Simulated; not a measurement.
Input:

```
Mg2Si
1.0
    0.00000     2.98357     2.98357
    2.98357     0.00000     2.98357
    2.98357     2.98357     0.00000
Si Mg
1 2
Direct
  0.00000   0.00000   0.00000
  0.25000   0.25000   0.25000
  0.75000   0.75000   0.75000
```

No spin polarisation.

Method: r2SCAN (plane waves to 500 eV, PAW, without spin-orbit coupling). Γ-centred 9×9×9 mesh, Fermi–Dirac width 0.05 eV.

Problem. What band gap does the calculation give?

Solution. 0.20 eV.

Problem. Estimate the gap character.

Solution. Indirect, Γ → X.

Problem. What is the computed electron mass?

Solution. 0.57 mₑ along k, 0.18 mₑ across (at X).

Problem. Predict the smallest direct gap.

Solution. 2.48 eV.

Load acts through the strain it causes; cell and atoms are relaxed under it. Effective masses come from finite differences of ±0.01 Å⁻¹. Along k means along the line from Γ to the band edge. Stability against distortions was not tested. Competing high-pressure phases were not computed. The cell was made from Mg2Si (space group Fm-3m, No. 225) by this change: pressure 15 GPa. A zero or small gap of Mg2Si under pressure 15 GPa can be the functional's error rather than a property of the material.

The program is a first-principles code.
